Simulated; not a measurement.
**MgSe under a change: tensor shear ε_xy = +0.57 %**

The parent structure is MgSe in the rock salt structure (space group Fm-3m, No. 225; a = 5.391 Å). Axes: x, y, z lie along the cube axes.

One thing is altered: a pure shear with ε_xy = ε_yx = 0.0057, atoms relaxed at fixed cell.

Calculations: LDA (PAW; 420 eV plane waves; spin-orbit coupling left out). k-mesh 11×11×11 (Γ-centred); smearing 0.05 eV (Fermi–Dirac).

- Energy relative to the base (free energy F) = +0.4 meV/atom
- Pressure (mean of the normal stresses, compression positive) = 0.00 GPa (base 0.00 GPa)
- Band gap = 1.66 eV (base 1.72 eV)
- Gap character = indirect, Γ → X
- Smallest direct gap = 2.54 eV (base 2.60 eV)
- Valence-band top at Γ (three highest levels, from the VBM) = 0.00, -0.06, -0.11 eV (base 0.00, 0.00, 0.00 eV)
- Stress (xx, yy, zz, yz, xz, xy; compression positive) = (0.01, 0.01, 0.00, 0.00, 0.00, -0.52) GPa

Cost of the whole job for the changed cell (relaxation, final SCF and bands): around 19 core-seconds (rough).

The cells carry an imposed strain or load. No phonon test of stability was made. Labels are those of the standard path for the cell's own space group.
